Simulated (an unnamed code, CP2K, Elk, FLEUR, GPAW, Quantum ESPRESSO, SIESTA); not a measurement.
## Code comparison for SnO2 (P4_2/mnm, 6 atoms in the cell)

Self-consistent single point, at a second geometry (lattice scaled by 0.98). First geometry:

```xyz
6
Lattice="4.7400 0.0000 0.0000 0.0000 4.7400 0.0000 0.0000 0.0000 3.1900" Properties=species:S:1:pos:R:3 pbc="T T T"
Sn     0.0000     0.0000     0.0000
Sn     2.3700     2.3700     1.5950
O      1.4552     1.4552     0.0000
O      3.8252     0.9148     1.5950
O      0.9148     3.8252     1.5950
O      3.2848     3.2848     0.0000
```

Shared settings, as the unnamed code writes them: kpoints.mp_grid.grid = 4 4 5; scf.occupations.method = fermi_dirac; scf.occupations.width = 0.01 eV. Potentials and cutoffs stand in the table.

```json
[
 {"code": "Elk", "model": "PBE, all-electron FP-LAPW, Elk's shipped species files, LAPW+lo basis", "ΔF from the first geometry (meV/atom)": "78.1", "largest force (eV/Å)": "–", "gap on the mesh (eV)": "1.940", "cutoff": "rgkmax 7.5"},
 {"code": "SIESTA", "model": "GGA PBE, numerical atomic orbitals TZP, PseudoDojo PBE standard norm-conserving potentials (rewritten from UPF to PSML)", "ΔF from the first geometry (meV/atom)": "94.6", "largest force (eV/Å)": "0.431", "gap on the mesh (eV)": "1.716", "cutoff": "grid 350 Ry"},
 {"code": "CP2K", "model": "PBE, GPW, DZVP-MOLOPT-SR-GTH basis, GTH-PBE potentials (GTH_POTENTIALS)", "ΔF from the first geometry (meV/atom)": "92.2", "largest force (eV/Å)": "0.533", "gap on the mesh (eV)": "1.775", "cutoff": "grid 450 Ry"},
 {"code": "GPAW", "model": "PBE, GPAW PAW datasets PBE (gpaw-data 1.0.1)", "ΔF from the first geometry (meV/atom)": "73.4", "largest force (eV/Å)": "0.495", "gap on the mesh (eV)": "2.016", "cutoff": "900 eV"},
 {"code": "Quantum ESPRESSO", "model": "PBE, GBRV 1.5 ultrasoft (PBE) pseudopotentials", "ΔF from the first geometry (meV/atom)": "82.2", "largest force (eV/Å)": "0.522", "gap on the mesh (eV)": "1.997", "cutoff": "40 Ry"},
 {"code": "FLEUR", "model": "PBE, all-electron FLAPW (FLEUR), scalar-relativistic valence", "ΔF from the first geometry (meV/atom)": "77.7", "largest force (eV/Å)": "–", "gap on the mesh (eV)": "1.946", "cutoff": "Kmax 4.7 1/bohr"},
 {"code": "unnamed code", "model": "PBE, default PAW files", "ΔF from the first geometry (meV/atom)": "79.7", "largest force (eV/Å)": "0.516", "gap on the mesh (eV)": "1.986", "cutoff": "default"}
]
```

For the unnamed code (by 0.8 GPa) the energy change implies a higher mean pressure, against the two pressures, than for the other programs: a sign of finite-basis (Pulay) stress.

A dash marks a value that a program does not give, or that is left out as unsure.

Gaps are read on the mesh.

The spread over the programs that give each value: ΔF from the first geometry within 21.2 meV/atom; largest force within 0.102 eV/Å; gap on the mesh within 0.300 eV.

SIESTA and CP2K use small atom-centred bases, whose incompleteness enters pressures, forces and empty levels differently from a plane-wave cutoff. Elk and FLEUR treat all electrons, but the usual bases taken here (sphere radii, linearisation, local orbitals, empty states) were not tested for convergence, so the values are no reference for the others. In the pressure, SIESTA (by 3.87) and CP2K (by 2.65) lie more than 1 GPa from the median of the plane-wave programs. In the gap, SIESTA (by 0.281) and CP2K (by 0.222) lie more than 0.12 eV from the median of the plane-wave programs. In the force vectors, SIESTA (by 0.085) lies more than 0.08 eV/Å from the median of the plane-wave programs.

The starting cell has typed, rounded lattice constants, without a prior relaxation at this level. For this run, on top of that: lattice scaled by 0.98.

Left out of this page: ABINIT (with a known weakness of the program).

Keys are those of the unnamed code.
